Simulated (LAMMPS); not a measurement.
An MD run on a melt made from Si (diamond structure), 1000 atoms, at 2110 K and 0 GPa, brought to that temperature within a few picoseconds.

Method: classical MD, pair style meam, file library.meam (library.meam-Si), run in LAMMPS.

state found: liquid
density: 2.2551 ± 0.0008 g/cm³
volume per atom: 20.681 ± 0.007 Å³
enthalpy per atom: -3.595 ± 0.002 eV
first peak of g(r): 2.63 Å, height 2.3
coordination number: 7.27 (counted to 3.34 Å)
self-diffusion coefficient of Si (not corrected for cell size; error set to 5 % at least): (6.3 ± 0.3) × 10^-5 cm²/s
shear viscosity (Green-Kubo): 2.2 ± 0.1 mPa s
mean frequency of the velocity spectrum: 9.6 THz
cost: roughly 11 core-minutes

Potential: file library.meam of the LAMMPS distribution; its header cites Baskes, Phys Rev B, 46, 2727-2742 (1992).

Caution: the potential MEAM library.meam-Si is a first-neighbour MEAM set with a 4 Å cutoff, used here without a parameter file and away from the static properties it was fitted to.

States go by the mean squared displacement: a species diffuses where it passes 1.5 Å², still rises and gives D over 1e-6 cm²/s; a crystal has left its structure where atoms lie 0.35 Å off their sites on average or a cubic box changes its shape by 3 %.

The ± values are statistical; the model's systematic error is not in them.

| t (ps) | MSD (Å²) |
|---|---|
| 0.1000 | 0.490 |
| 0.2000 | 0.925 |
| 0.3000 | 1.32 |
| 0.4000 | 1.71 |
| 0.5000 | 2.10 |
| 0.6000 | 2.49 |
| 0.7000 | 2.87 |
| 0.8000 | 3.26 |
| 0.9000 | 3.63 |
| 1.100 | 4.37 |
| 1.300 | 5.15 |
| 1.500 | 5.90 |
| 1.700 | 6.68 |
| 2.000 | 7.81 |
| 2.300 | 8.95 |
| 2.700 | 10.5 |
| 3.200 | 12.4 |
| 3.700 | 14.3 |
| 4.300 | 16.6 |
| 5.000 | 19.3 |
| 5.800 | 22.4 |
| 6.800 | 26.3 |
| 7.900 | 30.5 |
| 9.200 | 35.5 |
| 10.70 | 41.1 |
| 12.50 | 47.9 |
| 14.50 | 55.3 |
| 16.90 | 64.2 |
| 19.60 | 74.3 |
| 22.80 | 86.1 |
| 26.60 | 101 |
| 30.90 | 117 |
| 36.00 | 136 |
